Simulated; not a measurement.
## ZnGeP2, pressure series

Start from ZnGeP₂ in the chalcopyrite structure (space group I-42d, No. 122; a = 5.4242 Å, c = 10.7095 Å).

Cell and atoms are relaxed at each pressure.

Computed with PBEsol (PAW; 420 eV plane waves; no SOC).

```
change            c/a ratio     density  band gap
----------------  ---------  ----------  --------
base                  1.974  4.22 g/cm³   1.07 eV
pressure −1 GPa       1.974  4.16 g/cm³   1.09 eV
pressure 0.3 GPa      1.974  4.23 g/cm³   1.06 eV
pressure 0.7 GPa      1.974  4.25 g/cm³   1.06 eV
pressure 1.5 GPa      1.974           …         …
pressure 3 GPa        1.974  4.36 g/cm³   1.02 eV
pressure 5 GPa        1.975  4.45 g/cm³   0.98 eV
pressure 7.5 GPa      1.974  4.55 g/cm³   0.94 eV
pressure 10 GPa       1.974  4.64 g/cm³   0.90 eV
```

Task: Fill in the withheld entries from the trend.

Result: 
- pressure 1.5 GPa, density: 4.29 g/cm³
- pressure 1.5 GPa, band gap: 1.04 eV

Load acts through the strain it causes; cell and atoms are relaxed under it. Whether these cells are dynamically stable was not tested. No other phases were tried under pressure.
